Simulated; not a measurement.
**Pressure series in K**

Consider K in the bcc (W type) structure (space group Im-3m, No. 229).

```
CELL_PARAMETERS angstrom
     -2.64000     2.64000     2.64000
      2.64000    -2.64000     2.64000
      2.64000     2.64000    -2.64000
ATOMIC_POSITIONS crystal
  K  0.00000 0.00000 0.00000
```

Cell and atoms are relaxed at each pressure.

The values are results of Kohn–Sham DFT with the PBE functional, run with PAW and 420 eV plane waves, without spin-orbit coupling, not measurements.

Notes on the quantities. enthalpy: H = E + PV relative to the base's energy.

```tsv
variant	density	enthalpy
base	0.88 g/cm³	–
pressure 0.3 GPa	0.95 g/cm³	+0.13 eV/atom
pressure 0.7 GPa	1.02 g/cm³	+0.30 eV/atom
pressure 1.5 GPa	…	+0.60 eV/atom
pressure 3 GPa	1.31 g/cm³	+1.09 eV/atom
pressure 5 GPa	1.49 g/cm³	+1.67 eV/atom
pressure 7.5 GPa	1.67 g/cm³	+2.31 eV/atom
pressure 10 GPa	…	+2.89 eV/atom
```

### Question
Fill in the withheld entries from the trend.

### Answer

- pressure 1.5 GPa, density: 1.14 g/cm³
- pressure 10 GPa, density: 1.83 g/cm³

Load acts through the strain it causes; cell and atoms are relaxed under it. No phonon test of stability was made. Competing high-pressure phases were not computed.
